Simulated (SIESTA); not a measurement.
```
LuAg4
1.0
   -3.31879     3.31879     2.07391
    3.31879    -3.31879     2.07391
    3.31879     3.31879    -2.07391
Lu Ag
1 4
Direct
  0.00000   0.00000   0.00000
  0.59819   0.80284   0.40103
  0.40181   0.19716   0.59897
  0.80284   0.40181   0.20465
  0.19716   0.59819   0.79535
```

Method of the run: GGA PBEsol, numerical atomic orbitals DZP, PseudoDojo PBEsol standard norm-conserving potentials (rewritten from UPF to PSML) in SIESTA 5.4.2.

The set-up and first iterations of a SIESTA log for LuAg4 (I4/m, 5 atoms in the cell):

```
reinit: Reading from file input.fdf

reinit: System Name: LuAg4
reinit: System Label: siesta

coor:   Atomic-coordinates input format  =     Cartesian coordinates
coor:                                          (in Angstroms)

siesta: Atomic coordinates (Bohr) and species
siesta:      0.00000   0.00000   0.00000  1        1
siesta:      3.79858   1.23162   3.91912  2        2
siesta:      2.47302   5.03998   0.00000  2        3
siesta:     -1.23162   3.79858   3.91912  2        4
siesta:      7.50322   2.47302   0.00000  2        5

siesta: System type = bulk

initatomlists: Number of atoms, orbitals, and projectors:      5   109   104

siesta: ******************** Simulation parameters ****************************
redata: Spin configuration                          = none
redata: Time-Reversal Symmetry                      = T
redata: Number of Atomic Species                    =        2
   [... lines left out ...]
diag: Parallel block-size                           = 64
diag: Parallel distribution                         =     1 x     1
diag: Used triangular part                          = Lower
diag: Absolute tolerance                            =  0.100E-15
diag: Orthogonalization factor                      =  0.100E-05
diag: Memory factor                                 =  1.0000

superc: Internal auxiliary supercell:     7 x     7 x     5  =     245
superc: Number of atoms, orbitals, and projectors:   1225  26705  25480

                        Begin FIRE opt. move =      0

superc: Internal auxiliary supercell:     7 x     7 x     5  =     245
superc: Number of atoms, orbitals, and projectors:   1225  26705  25480

outcell: Unit cell vectors (Ang):
       -3.318788    3.318788    2.073908
        3.318788   -3.318788    2.073908
        3.318788    3.318788   -2.073908

outcell: Cell vector modules (Ang)   :    5.131257    5.131257    5.131257
outcell: Cell angles (23,13,12) (deg):     99.4017     99.4017    132.3216
outcell: Cell volume (Ang**3)        :     91.3710
new_DM -- step:     1
Initializing Density Matrix...

Attempting to read DM from file... Failed...
DM filled with atomic data:

InitMesh: MESH = 36 x 36 x 48 = 62208
InitMesh: Mesh cutoff (required, used) =   150.000   162.599 Ry

stepf: Methfessel-Paxton step function
       Using Hermite-Gauss polynomials of order  0
        iscf     Eharris(eV)        E_KS(eV)     FreeEng(eV)     dDmax    Ef(eV) dHmax(eV)
   scf:    1   -23471.924514   -23540.929507   -23540.942438  1.571224 -2.322907 14.827179
   scf:    2   -23567.722013   -23555.864113   -23555.877795  0.299827 -2.685016  9.080126
   scf:    3   -23567.359791   -23563.042526   -23563.066310  0.277385 -2.950958  3.349600
   scf:    4   -23563.322136   -23563.753188   -23563.787616  0.207994 -3.191378  2.310412
   scf:    5   -23563.889253   -23563.822969   -23563.857608  0.006549 -3.194546  1.986083
```

The run relaxes atoms and cell with FIRE in at most 40 steps, to forces below 0.02 eV/Å and stresses within 0.05 GPa.

**Question.** Will this run converge, and how will it end?

**Answer.** The relaxation ended unconverged at its step limit. The largest force had fallen to 0.011 eV/Å, within its tolerance, but stress components of up to 0.26 GPa remained. It gives no final result for the task that was set. The four Ag atoms are equivalent in I4/m, so the differences between their force sizes in the first step below are numerical artefacts, not chemistry. Stresses that break the symmetry in the same way let the cell drift away from its tetragonal shape during the relaxation, so the final charges belong to a distorted cell and the differences among the Ag atoms say nothing about I4/m LuAg4. Nor does the negative Mulliken charge on Lu show that Ag gives it electrons: Lu is the more electropositive metal, and Mulliken charges depend strongly on how the overlap of diffuse orbitals is shared out. Warnings to mind: Warning: For Lu lmxkb would have been set to 4. The log goes on:

```
   [... 6 lines left out ...]
   scf:   12   -23564.038803   -23564.038804   -23564.073084  0.000014 -3.243033  0.000106
   scf:   13   -23564.038804   -23564.038804   -23564.073084  0.000025 -3.243048  0.000054
   scf:   14   -23564.038804   -23564.038804   -23564.073084  0.000014 -3.243055  0.000021
   scf:   15   -23564.038804   -23564.038804   -23564.073084  0.000001 -3.243057  0.000018
SCF Convergence by DM+H criterion
max |DM_out - DM_in|         :     0.0000011660
max |H_out - H_in|      (eV) :     0.0000181578
SCF cycle converged after 15 iterations

Using DM_out to compute the final energy and forces

siesta: E_KS(eV) =           -23564.0388

siesta: E_KS - E_eggbox =    -23564.0388

siesta: Atomic forces (eV/Ang):
     1   -0.000000    0.000000   -0.000000
     2    0.009585   -0.024221    0.003416
     3   -0.009585    0.024221   -0.003416
     4    0.039469    0.014179    0.001042
     5   -0.039469   -0.014179   -0.001043
   Tot   -0.000000    0.000000   -0.000001
   Max    0.039469
   Res    0.018074    sqrt( Sum f_i^2 / 3N )
   Max    0.039469    constrained

Stress tensor Voigt[x,y,z,yz,xz,xy] (kbar):       31.70       31.80       15.68        0.65        0.36        4.73
(Free)E + p*V (eV/cell)   -23565.5783
Target enthalpy (eV/cell)   -23564.0731

siesta: Stress tensor (static) (eV/Ang**3):
   [... lines left out ...]
siesta: Pressure (static):        -26.39310065  kBar
siesta: Pressure (total):        -26.39310065  kBar
No target stress found, assuming hydrostatic MD.TargetPressure.
Target stress (kBar)
   [... lines left out, up to the last relaxation step ...]
outcell: Cell volume (Ang**3)        :     89.2812
        iscf     Eharris(eV)        E_KS(eV)     FreeEng(eV)     dDmax    Ef(eV) dHmax(eV)
siesta: Pressure (static):         -1.56448599  kBar
siesta: Pressure (total):         -1.56448599  kBar
outcell: Cell volume (Ang**3)        :     89.2812
siesta: FreeEng =    -23564.114496
   [... lines left out ...]
   5 18.888   1.920   0.358   0.106   1.988   1.987   1.989   0.324   0.324
              0.319   1.838   1.850   1.852   1.826   1.842   0.073   0.061

              0.077   0.080   0.076

mulliken: Qtot =      101.000

Mulliken Atomic Populations:
Atom #   charge [q] valence [e]  Species
     1    -0.495091   25.495091  Lu
     2     0.135933   18.864067  Ag
     3     0.135934   18.864066  Ag
     4     0.111612   18.888388  Ag
     5     0.111612   18.888388  Ag
 Total    -0.000000
```

The starting cell comes from a database of computed structures (which also holds hypothetical and non-ambient phases and stackings), without a prior relaxation at this level. Its lattice was rescaled by up to half a per cent. Values carry the incompleteness of an atom-centred basis.

The run was DFT, GGA PBEsol, numerical atomic orbitals DZP, PseudoDojo PBEsol standard norm-conserving potentials (rewritten from UPF to PSML). Main settings of its input:

XC.functional: GGA
XC.authors: PBEsol
potentials: PseudoDojo PBEsol standard
PAO.BasisSize: DZP
PAO.EnergyShift: 0.005 Ry
MeshCutoff: 150 Ry
kgrid.MonkhorstPack: 3 3 3
OccupationFunction: MP
OccupationMPOrder: 0
ElectronicTemperature: 100 meV
MaxSCFIterations: 150
SCF.Mixer.Method: Pulay
